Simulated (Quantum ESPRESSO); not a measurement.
Input and output of a self-consistent single point for TiPbO₃ (P4mm, 5 atoms in the cell) (Quantum ESPRESSO).

Computed with revPBE, SSSP 1.1.2 efficiency (PBE) pseudopotentials (plane waves; Quantum ESPRESSO).

```
TiPbO3
1.0
    3.96839     0.00000     0.00000
    0.00000     3.96839     0.00000
    0.00000     0.00000     4.38404
Ti Pb O
1 1 3
Direct
  0.50000   0.50000   0.58251
  0.00000   0.00000   0.12359
  0.00000   0.50000   0.49416
  0.50000   0.00000   0.49416
  0.50000   0.50000   0.99578
```

Reference input (self-consistent single point, DFT, revPBE, plane waves, SSSP 1.1.2 efficiency (PBE) pseudopotentials): ecutwfc = 55 Ry; ecutrho = 440 Ry; occupations = smearing; smearing = gaussian; degauss = 0.0036749 Ry; input_dft = revpbe; K_POINTS = automatic 7 7 6 0 0 0; conv_thr = 1e-09 Ry; mixing_beta = 0.7. This run's input differs from it in these lines:

```diff
@@ -13,4 +13,4 @@
     ntyp = 3
-    ecutwfc = 55
-    ecutrho = 440
+    ecutwfc = 63
+    ecutrho = 504
     occupations = 'smearing'
```

Output, abridged:

```
     Self-consistent Calculation

     iteration #  1     ecut=    63.00 Ry     beta= 0.70

---- Real-time Memory Report at c_bands before calling an iterative solver
           333 MiB given to the printing process from OS
           120 MiB allocation reported by mallinfo(arena+hblkhd)
------------------

     negative rho (up, down):  1.588E-03 0.000E+00

     total energy              =   -1115.80066059 Ry
     estimated scf accuracy    <       1.06219301 Ry

     iteration #  2     ecut=    63.00 Ry     beta= 0.70

---- Real-time Memory Report at c_bands before calling an iterative solver
   [... lines left out ...]
           416 MiB given to the printing process from OS
           159 MiB allocation reported by mallinfo(arena+hblkhd)
------------------

     negative rho (up, down):  1.128E-03 0.000E+00

     total energy              =   -1116.33459822 Ry
     estimated scf accuracy    <          6.4E-09 Ry

     iteration # 14     ecut=    63.00 Ry     beta= 0.70

---- Real-time Memory Report at c_bands before calling an iterative solver
           416 MiB given to the printing process from OS
           159 MiB allocation reported by mallinfo(arena+hblkhd)
------------------

     negative rho (up, down):  1.128E-03 0.000E+00
     End of self-consistent calculation

     the Fermi energy is     9.4665 ev

!    total energy              =   -1116.33459822 Ry
     estimated scf accuracy    <          9.5E-11 Ry
     smearing contrib. (-TS)   =      -0.00000000 Ry
     internal energy E=F+TS    =   -1116.33459822 Ry

      -> PAW hartree energy AE =     176.85456007 Ry
      -> PAW hartree energy PS =    -176.23948680 Ry
      -> PAW xc energy AE      =    -823.66893051 Ry
      -> PAW xc energy PS      =      65.07096361 Ry
      -> total E_H with PAW    =      77.97481710 Ry
      -> total E_XC with PAW   =    -843.35505265 Ry

     convergence has been achieved in  14 iterations

     negative rho (up, down):  1.128E-03 0.000E+00

     Forces acting on atoms (cartesian axes, Ry/au):

   [... lines left out ...]
     Total force =     0.052173     Total SCF correction =     0.000012
   [... lines left out ...]

     negative rho (up, down):  1.128E-03 0.000E+00
          total   stress  (Ry/bohr**3)                   (kbar)     P=      -41.23
  -0.00027168   0.00000000   0.00000000          -39.97        0.00        0.00
   0.00000000  -0.00027168   0.00000000            0.00      -39.97        0.00
   0.00000000   0.00000000  -0.00029751            0.00        0.00      -43.76

   JOB DONE.
```

The run converged in 14 iterations. Against the reference run the free energy falls by 5.2 meV/atom, the pressure goes from -4.01 to -4.12 GPa, the largest force moves little (1.108 to 1.109 eV/Å) and the gap on the mesh stays at 1.975 eV.

The starting cell comes from a database of computed structures (which also holds hypothetical and non-ambient phases and stackings), without a prior relaxation at this level. Its lattice was rescaled by a random factor within 2.5 % of one. Spin-orbit coupling is off. Forces in this geometry exceed 1 eV/Å.

Cost on one core of a shared machine: roughly 80 s.
